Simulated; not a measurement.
Response to strain and stress in MgO

The reference is a hypothetical four-coordinate polymorph of MgO (space group Pm-3n, No. 223), not the rocksalt structure of the real material.

```xyz
12
Lattice="5.5904 0.0000 0.0000 0.0000 5.5904 0.0000 0.0000 0.0000 5.5904" Properties=species:S:1:pos:R:3 pbc="T T T"
Mg     1.3976     0.0000     2.7952
Mg     4.1928     0.0000     2.7952
Mg     2.7952     4.1928     0.0000
Mg     2.7952     1.3976     0.0000
Mg     0.0000     2.7952     4.1928
Mg     0.0000     2.7952     1.3976
O      1.3976     2.7952     0.0000
O      4.1928     2.7952     0.0000
O      0.0000     4.1928     2.7952
O      0.0000     1.3976     2.7952
O      2.7952     0.0000     4.1928
O      2.7952     0.0000     1.3976
```

Cartesian axes are those of the cell as printed.

Atoms relax in every strained cell; under biaxial strain the out-of-plane vector relaxes, under stress the whole cell.

All numbers come from PBEsol (plane waves to 420 eV, PAW, scalar-relativistic without spin-orbit coupling).

Notes on the quantities. energy relative to the base: free energy F; band gap:  (an upper bound: an edge found on the path is not a true extremum).

| change | energy relative to the base | shortest interatomic distance | band gap | space group |
|---|---|---|---|---|
| base | 0 meV/atom | 197.7 pm | 2.84 eV | Pm-3n (No. 223) |
| biaxial strain +4.54 %, plane normal [111] | [?] | [?] | 2.74 eV | [?] |
| uniaxial strain ε_xx = −5.09 % | +23 meV/atom | 193.5 pm | 2.42 eV | P4_2/mmc (No. 131) |
| 8 GPa uniaxial compression along x | +17 meV/atom | 195.0 pm | 2.33 eV | P4_2/mmc (No. 131) |
| 1 GPa uniaxial tension along z | +0.3 meV/atom | 197.6 pm | 2.80 eV | P4_2/mmc (No. 131) |

### Question
What belongs in the blanks?

### Answer

- biaxial strain +4.54 %, plane normal [111], energy relative to the base: +20 meV/atom
- biaxial strain +4.54 %, plane normal [111], shortest interatomic distance: 199.7 pm
- biaxial strain +4.54 %, plane normal [111], space group: R-3c (No. 167)

Relaxations keep the symmetry that start and load share; stability was not tested.

The program is a code for electronic structure.
